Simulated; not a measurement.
Starting geometry of a relaxation of a model of amorphous Si10Pb12O32, as a machine-learned potential (CHGNet) left it. It is a model cell: composition and starting density were chosen by hand, and all elements were melted together.

```
Pb6O16Si5
1.0
    9.79506     0.00000     0.00000
    0.00000     9.79506     0.00000
    0.00000     0.00000     9.79506
Si Pb O
10 12 32
Direct
  0.87210   0.72523   0.25162
  0.68283   0.40746   0.44908
  0.38337   0.88927   0.44018
  0.93798   0.34610   0.28578
  0.75847   0.12239   0.38092
  0.54381   0.73707   0.19351
  0.96656   0.92662   0.75858
  0.88997   0.49266   0.03134
  0.23028   0.76198   0.69475
  0.33669   0.24133   0.85665
  0.70586   0.79319   0.56041
  0.96494   0.21584   0.84477
  0.33257   0.54972   0.34149
  0.75360   0.97585   0.06251
  0.98920   0.53399   0.56871
  0.22502   0.92688   0.02449
  0.20956   0.52624   0.93009
  0.40906   0.18729   0.48139
  0.52709   0.99498   0.81135
  0.03432   0.95160   0.42309
  0.63145   0.38411   0.80005
  0.57613   0.31802   0.11821
  0.75038   0.49856   0.56939
  0.92085   0.70210   0.41087
  0.30793   0.85319   0.80931
  0.42136   0.37305   0.92139
  0.18184   0.29782   0.83255
  0.68574   0.23781   0.48586
  0.92922   0.87721   0.21247
  0.53552   0.85582   0.08000
  0.66805   0.19257   0.92453
  0.97502   0.50074   0.88900
  0.79431   0.98287   0.46093
  0.27963   0.79248   0.53392
  0.01522   0.97188   0.91474
  0.46319   0.77509   0.34394
  0.93012   0.61905   0.13538
  0.72753   0.47522   0.00258
  0.91276   0.18543   0.33555
  0.46240   0.59418   0.15892
  0.06306   0.79996   0.69470
  0.35164   0.10853   0.95764
  0.66398   0.10491   0.24589
  0.05985   0.41764   0.37076
  0.70296   0.71604   0.24670
  0.95153   0.35423   0.11753
  0.41928   0.19813   0.71478
  0.99729   0.06398   0.66665
  0.78436   0.41733   0.31364
  0.80636   0.87859   0.75812
  0.29737   0.00120   0.35466
  0.52344   0.43879   0.41540
  0.24319   0.59766   0.71430
  0.49479   0.96768   0.53781
```

All values below come from PBE, scalar-relativistic without spin-orbit coupling (plane waves to 420 eV, PAW). Sampling: the zone centre alone; Fermi-Dirac width 0.02 eV; no spin polarisation. The cell may change its volume and shape.

Cut-offs for bonds: Si-Si 2.60 Å, Si-Pb 2.83 Å, Si-O 1.92 Å, Pb-Pb 3.21 Å, Pb-O 2.76 Å, O-O 1.58 Å. Two cations that share two anions don't count as bonded, nor two that share one unless they lie closer than Si-Si 2.38 Å, Si-Pb 2.75 Å, Pb-Pb 3.12 Å.

**Question.** What does the relaxation do?

**Answer.** The energy falls by 31 meV/atom in 66 steps, and the largest force component goes from 0.54 to 0.019 eV/Å. Self-consistency was reached. The volume changes by +15.5 %, to 1085.3 Å³ (the energy change holds a step of up to some meV/atom where a fresh plane-wave basis is taken at the new cell). Stress components of up to 0.0 GPa stay. Mean coordination at one set of cut-offs (metal atoms count anions alone where O, N, F or Cl are present): Si 4.00 to 4.00, Pb 3.83 to 3.42, O 2.69 to 2.53.

**Question.** Which 12 atoms move most, and how (Å, apart from the cell's own change and a common shift)?

**Answer.** 
```json
[
 {"atom": "O31", "dx": "0.89", "dy": "0.62", "dz": "-1.29"},
 {"atom": "O35", "dx": "0.06", "dy": "1.01", "dz": "-0.99"},
 {"atom": "Pb12", "dx": "0.36", "dy": "0.52", "dz": "-1.09"},
 {"atom": "Pb16", "dx": "-0.49", "dy": "0.86", "dz": "-0.72"},
 {"atom": "Pb19", "dx": "0.88", "dy": "0.79", "dz": "-0.17"},
 {"atom": "O30", "dx": "-0.05", "dy": "-0.92", "dz": "0.71"},
 {"atom": "O51", "dx": "-0.13", "dy": "-0.77", "dz": "0.70"},
 {"atom": "Pb21", "dx": "0.69", "dy": "0.62", "dz": "0.32"},
 {"atom": "O50", "dx": "0.01", "dy": "0.69", "dz": "-0.67"},
 {"atom": "O40", "dx": "-0.07", "dy": "-0.67", "dz": "0.69"},
 {"atom": "O48", "dx": "0.47", "dy": "-0.12", "dz": "-0.83"},
 {"atom": "Pb13", "dx": "0.02", "dy": "-0.43", "dz": "0.80"}
]
```
